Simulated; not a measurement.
Take Si in the diamond structure (space group Fd-3m, No. 227; a = 5.4703 Å) as the base. Axes: x, y, z lie along the cube axes.

All numbers come from PBE, scalar-relativistic without spin-orbit coupling.

For the base:

The valley order is a point along ⟨100⟩, about 1.0 Å⁻¹ from Γ 0.61 eV; L along ⟨111⟩ 1.46 eV. The pressure is 0.00 GPa.

The change: compressive biaxial strain of 2.00 % in the plane normal to [001], as in epitaxy on a mismatched substrate; the out-of-plane cell vector and the atoms relax.

**Question.** How does this affect the ratio −ε⊥/ε∥, valley order and pressure?

**Answer.** The ratio −ε⊥/ε∥ comes out as 0.74; the valley order (the lowest conduction-band minima on the path, energy above the VBM, named in the base's zone) goes from a point along ⟨100⟩, about 1.0 Å⁻¹ from Γ 0.61 eV; L along ⟨111⟩ 1.46 eV to a point along [100], about 1.0 Å⁻¹ from Γ 0.38 eV; a point along [001], about 1.0 Å⁻¹ from Γ 0.69 eV; L along [1-1-1] 1.41 eV; the pressure (mean of the normal stresses, compression positive) goes from zero to 2.37 GPa.

The levels and masses belong to the bands next to the band gap. Whether these cells are dynamically stable was not tested.
